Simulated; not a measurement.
A 48-atom cell of Zr on the W site in monolayer 1H WS2, charge 0, off equilibrium (a step of a relaxation). Computed with PBE, PAW (plane waves to 420 eV). 3×3×1 Γ-centred k-points, no spin polarisation. The relaxation began from host sites, with small random moves.

```
48
Lattice="12.750 0.000 0.000 -6.375 11.041 0.000 0.000 0.000 20.000" Properties=species:S:1:pos:R:3 pbc="T T T"
Zr     0.059     1.838     9.987
S      1.585     0.861    11.579
S      1.585     0.871     8.462
W     -1.551     4.625    10.035
S     -0.030     3.727    11.594
S      0.020     3.658     8.377
W     -3.187     7.361    10.009
S     -1.593     6.432    11.571
S     -1.585     6.441     8.426
W     -4.743    10.129     9.954
S     -3.190     9.193    11.573
S     -3.185     9.210     8.430
W      3.131     1.835     9.980
S      4.786     0.914    11.575
S      4.774     0.921     8.434
W      1.575     4.620    10.053
S      3.185     3.689    11.569
S      3.187     3.688     8.424
W     -0.002     7.362     9.991
S      1.594     6.439    11.580
S      1.585     6.442     8.429
W     -1.593    10.117    10.008
S     -0.002     9.206    11.563
S     -0.005     9.207     8.433
W      6.368     1.843     9.995
S      7.961     0.919    11.575
S      7.976     0.916     8.432
W      4.783     4.595    10.007
S      6.382     3.675    11.569
S      6.381     3.675     8.427
W      3.183     7.367    10.005
S      4.774     6.445    11.575
S      4.783     6.442     8.438
W      1.596    10.126     9.992
S      3.179     9.199    11.572
S      3.192     9.198     8.422
W      9.619     1.822    10.009
S     11.143     0.960    11.614
S     11.147     0.937     8.372
W      7.975     4.597     9.996
S      9.557     3.685    11.566
S      9.559     3.686     8.423
W      6.368     7.365    10.004
S      7.968     6.447    11.578
S      7.965     6.443     8.437
W      4.734    10.158     9.992
S      6.381     9.195    11.573
S      6.378     9.198     8.421
```

**Question.** Which atoms (counted from 1) feel the largest forces, and how much energy is released by the end of this relaxation?

**Answer.** 
```json
[
 {"atom": "S3", "Fx": "1.32", "Fy": "-0.14", "Fz": "-1.96", "size (eV/Å)": "2.37"},
 {"atom": "W10", "Fx": "-0.55", "Fy": "-1.28", "Fz": "1.44", "size (eV/Å)": "2.00"},
 {"atom": "W13", "Fx": "1.70", "Fy": "-0.05", "Fz": "0.78", "size (eV/Å)": "1.87"},
 {"atom": "Zr1", "Fx": "-1.68", "Fy": "0.46", "Fz": "0.67", "size (eV/Å)": "1.87"},
 {"atom": "W4", "Fx": "-1.04", "Fy": "-0.16", "Fz": "-1.40", "size (eV/Å)": "1.75"},
 {"atom": "S6", "Fx": "0.00", "Fy": "1.67", "Fz": "0.27", "size (eV/Å)": "1.69"}
]
```
Relaxation lowers the energy by 0.95 eV.
